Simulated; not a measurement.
Consider an 18-atom supercell of WSi₂ (space group I4/mmm, No. 139; a = 3.2292 Å, c = 7.8672 Å) at its relaxed geometry.

Computed with Kohn–Sham DFT with the PBE functional, run with PAW and 420 eV plane waves, spin-orbit coupling left out.

For the base:

The pressure comes out as 0.0 GPa and the mean distance from the defect site to its nearest host atoms comes out as 2.60 Å.

Perturbation: a neutral W on a Si site (antisite), atoms relaxed at fixed cell, starting from a slightly rattled geometry.

Question: Estimate the effect on the largest displacement of a host atom from its site in the perfect cell.

Answer: The largest displacement of a host atom from its site in the perfect cell is 0.04 Å.

Question: What happens to the pressure?

Answer: The pressure goes from zero to 7.2 GPa.

Question: Predict the new mean distance from the defect site to its nearest host atoms.

Answer: The mean distance from the defect site to its nearest host atoms is nearly the same (2.60 Å against 2.61 Å).

The cell is small, so the values are those of an ordered compound at a high defect concentration; dilute-limit values will differ. All final runs are without spin polarisation. The defect cell is not spin-polarised.
